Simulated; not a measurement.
**A computed series for KNbO3: pressure series**

Start from KNbO₃ in the cubic perovskite structure (space group Pm-3m, No. 221; a = 4.0264 Å).

Cell and atoms are relaxed at each pressure.

Level of theory: DFT with PBE, PAW potentials and a 420 eV plane-wave cutoff, no spin-orbit coupling.

Candidates:
(a) pressure 30 GPa
(b) pressure 4.5 GPa
(c) pressure 22.5 GPa

Base values:

| Property | Value |
|---|---|
| Band gap | 1.53 eV |

### Question
Order them by band gap, lowest first.

### Answer
(b) pressure 4.5 GPa (1.58 eV), (c) pressure 22.5 GPa (1.73 eV), (a) pressure 30 GPa (1.78 eV)

Load acts through the strain it causes; cell and atoms are relaxed under it. Stability against distortions was not tested. Competing high-pressure phases were not computed. Many cubic perovskites are stable only at high temperature; tilts and polar distortions were not tested. This is not the structure that KNbO3 has at room temperature and ambient pressure.
